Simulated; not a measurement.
Phonon-limited resistivity of ZrIr$_{3}$ (Pm-3m) against temperature in μΩ·cm, PBEsol, DFPT electron-phonon coupling, linearised Boltzmann equation, harmonic crystal at a fixed cell.

```tsv
T	ρ
50 K	0.45
77 K	1.49
100 K	2.5
150 K	4.6
200 K	6.6
250 K	___
273 K	9.2
300 K	___
350 K	11.8
400 K	___
500 K	16.7
600 K	19.9
800 K	26
```

### Question
What belongs in the gaps?

### Answer

- 250 K, ρ: 8.4
- 300 K, ρ: 10.1
- 400 K, ρ: 13.4

A metal at this level (no band gap). Only scattering by harmonic phonons is included (no impurities, grain boundaries, electron-electron scattering or thermal expansion). Spin-orbit coupling is left out, which matters with elements this heavy. Halving the electron mesh (20x20x20) moves the resistivity by up to 9 %. Smearing 0.20 eV; phonons on a 4x4x4 q mesh, which this run doesn't test and which matters most at low temperature.

Formula and space group known from diffraction (Crystallography Open Database), not checked to be the room-temperature form: ZrIr3 (Pm-3m).
